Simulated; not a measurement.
# Response to strain in LaAlO3

Consider LaAlO3 (space group R-3c, No. 167; a = 5.413 Å, c = 13.193 Å (hexagonal axes)). Axes: x lies along a and z along c of the hexagonal cell.

Strains are applied to the cell and any free atomic positions relax; under biaxial strain the out-of-plane vector relaxes too.

Levels (PAW): PBE (420 eV, no spin-orbit coupling); PBEsol (420 eV, no spin-orbit coupling).

The base cell above is that of PBE; each level relaxes its own structures.

Notes on the quantities. energy relative to the base: free energy F.

```json
[
 {"case": "biaxial strain −4.59 %, plane normal [001], relaxed out of plane", "energy relative to the base, PBE": "+67 meV/atom", "energy relative to the base, PBEsol": "+68 meV/atom"},
 {"case": "biaxial strain −0.81 %, plane normal [001], relaxed out of plane", "energy relative to the base, PBE": "+1.9 meV/atom", "energy relative to the base, PBEsol": "+2.0 meV/atom"},
 {"case": "biaxial strain +2.65 %, plane normal [001], relaxed out of plane", "energy relative to the base, PBE": "+19 meV/atom", "energy relative to the base, PBEsol": "+20 meV/atom"},
 {"case": "isotropic strain −3.97 %", "energy relative to the base, PBE": "+102 meV/atom", "energy relative to the base, PBEsol": "+107 meV/atom"},
 {"case": "isotropic strain +0.34 %", "energy relative to the base, PBE": "+0.6 meV/atom", "energy relative to the base, PBEsol": "+0.7 meV/atom"},
 {"case": "isotropic strain +1.09 %", "energy relative to the base, PBE": "+6.4 meV/atom", "energy relative to the base, PBEsol": "+6.8 meV/atom"},
 {"case": "uniaxial strain ε_xx = +2.33 %", "energy relative to the base, PBE": "+6.1 meV/atom", "energy relative to the base, PBEsol": "+6.1 meV/atom"},
 {"case": "strain tensor (xx, yy, zz, yz, xz, xy) = (−2.56, +0.03, +0.38, −1.06, +0.57, +1.22) %", "energy relative to the base, PBE": "+11 meV/atom", "energy relative to the base, PBEsol": "+12 meV/atom"}
]
```

The two levels differ by at most about 4.9 meV/atom. They put the cases in the same order.

No phonon test of stability was made.
